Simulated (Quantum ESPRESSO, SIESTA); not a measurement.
## Code comparison for HfN (Fm-3m, 2 atoms in the cell)

Self-consistent single point.

```
HfN
1.0
    0.00000     2.26000     2.26000
    2.26000     0.00000     2.26000
    2.26000     2.26000     0.00000
Hf N
1 1
Cartesian
  0.00000   0.00000   0.00000
  2.26000   2.26000   2.26000
```

Shared settings, as Quantum ESPRESSO writes them: occupations = smearing; smearing = gauss; degauss = 0.019992 Ry; K_POINTS = automatic 10 10 10 0 0 0. Potentials and cutoffs stand in the table.

```csv
code,model,pressure (GPa),cutoff
SIESTA,"GGA PBE+U, numerical atomic orbitals DZP, PseudoDojo PBE standard norm-conserving potentials (rewritten from UPF to PSML)",8.13,grid 400 Ry
Quantum ESPRESSO,"PBE+U, SSSP 1.1.2 efficiency (PBE) pseudopotentials",5.64,60 Ry
```

Hubbard term: ortho-atomic; U Hf-5d 1 eV.

On SIESTA's run: spin-orbit coupling is off. Spin polarisation is off. The U value is a test value, and with U on an open shell several self-consistent states can exist.

The spread over the programs that give each value: pressure within 2.49 GPa.

SIESTA uses small atom-centred bases, whose incompleteness enters pressures, forces and empty levels differently from a plane-wave cutoff. The same U acts on different projectors in each program, which moves gaps, moments and pressures.

The starting cell has typed, rounded lattice constants, without a prior relaxation at this level.

Left out of this page: unnamed code (on a method kept out of this collection); GPAW, Elk and FLEUR (not drawn, or without a comparable value).
